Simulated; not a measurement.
**One system, several functionals: SiC (wurtzite, 2H), prismatic {10-10} plane, cut in the gap of 1.79 Å between CSi and CSi layers, slip along <0001>**

Plane waves (420 eV; r2SCAN 500 eV), PAW. Every level runs on PBE's geometry and lattice, references too; where a level's own lattice differs, its energies carry a bias. One fault in a tilted cell, atoms relaxed along the normal alone, height held. The relaxation kept the symmetry of its start, so a lower minimum of less symmetry isn't excluded. Γ-centred 8×5×2 mesh, Fermi-Dirac smearing of 0.05 eV. No spin-orbit coupling.

```tsv
level	highest fault energy of the shifts 1/6, 1/3, 1/2 and 2/3 (J/m²)	pressure of the bulk reference at PBE's lattice (GPa)	cost of a single point against PBEsol's (rough)
LDA	3.77	(withheld)	1.0
PBEsol	(withheld)	-3.4	1
PBE	3.80	0.0	like PBEsol
r2SCAN	(withheld)	-3.5	2
```

### Question
Fill in the missing entries.

### Answer

- LDA, pressure of the bulk reference at PBE's lattice (GPa): -7.5
- PBEsol, highest fault energy of the shifts 1/6, 1/3, 1/2 and 2/3 (J/m²): 3.75
- r2SCAN, highest fault energy of the shifts 1/6, 1/3, 1/2 and 2/3 (J/m²): 4.10
